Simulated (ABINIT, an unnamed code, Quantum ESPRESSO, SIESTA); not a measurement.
**One structure in several programs: CaBr2 (Pnnm, 6 atoms in the cell)**

Self-consistent single point.

```
CaBr2
1.0
    6.65497     0.00000     0.00000
    0.00000     6.90553     0.00000
    0.00000     0.00000     4.36577
Ca Br
2 4
Direct
  0.00000   0.00000   0.00000
  0.50000   0.50000   0.50000
  0.27545   0.32747   0.00000
  0.72455   0.67253   0.00000
  0.77545   0.17253   0.50000
  0.22455   0.82747   0.50000
```

Shared settings, as the unnamed code writes them: kpoints.mp_grid.grid = 1 1 2; scf.occupations.method = fixed. Potentials and cutoffs stand in the table.

| code | model | pressure (GPa) | largest force (eV/Å) | cutoff |
|---|---|---|---|---|
| Quantum ESPRESSO | PBEsol, GBRV 1.5 ultrasoft (PBESOL) pseudopotentials | -0.78 | 0.077 | 40 Ry |
| ABINIT | PBEsol, norm-conserving pseudopotentials (PseudoDojo nc-sr-04 PBEsol standard) | -0.79 | 0.077 | 68 Ry |
| SIESTA | GGA PBEsol, numerical atomic orbitals TZP, PseudoDojo PBEsol standard norm-conserving potentials (rewritten from UPF to PSML) | 1.41 | 0.113 | grid 300 Ry |
| unnamed code | PBEsol, PAW files made with PBE | -0.77 | 0.076 | default |

The spread over the programs that give each value: pressure within 2.20 GPa; largest force within 0.037 eV/Å.

SIESTA uses small atom-centred bases, whose incompleteness enters pressures, forces and empty levels differently from a plane-wave cutoff. The unnamed code's pressure is given at a fixed set of plane waves, as the other plane-wave codes print theirs. In the pressure, SIESTA (by 2.19) lies more than 1 GPa from the median of the plane-wave programs. In the force vectors, SIESTA (by 0.131) lies more than 0.08 eV/Å from the median of the plane-wave programs.

On the base mesh (2 2 3) the same programs gave: the unnamed code pressure -0.94 GPa, gap on the mesh 4.459 eV; Quantum ESPRESSO pressure -0.95 GPa, gap on the mesh 4.457 eV; ABINIT pressure -0.96 GPa; SIESTA pressure 1.63 GPa.

The starting cell comes from a database of computed structures (which also holds hypothetical and non-ambient phases and stackings), without a prior relaxation at this level.

Left out of this page: CP2K (on another mesh); Elk and FLEUR (not drawn, or without a comparable value).

Keys are those of the unnamed code.
